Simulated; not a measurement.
Take HgTe in the zinc blende structure (space group F-43m, No. 216; a = 6.435 Å) as the base. Axes: x, y, z lie along the cube axes.

The values are results of an electronic-structure code, LDA, PAW, cutoff 420 eV, spin-orbit coupling left out, not measurements.

Before the change:

```
Property                            Value
-----------------------------  ----------
Pressure                          0.0 GPa
Shortest interatomic distance  5.266 bohr
```

It is then changed as follows: tensile biaxial strain of 3.00 % in the plane normal to [001], as in epitaxy on a mismatched substrate; the out-of-plane cell vector and the atoms relax.

**Question.** What does the calculation give for the energy relative to the base, pressure and shortest interatomic distance after the change?

**Answer.** The energy goes up by 7.2 meV/atom; the pressure (mean of the normal stresses, compression positive) goes from zero to -0.7 GPa; the shortest interatomic distance rises by 0.0316 bohr (5.266 bohr → 5.297 bohr).

Spin-orbit coupling, missing from the scalar runs, can matter with Hg and Te. Stability against distortions was not tested. All final runs are without spin polarisation. Gaps under 0.05 eV, about the width of the smearing, are given as zero.
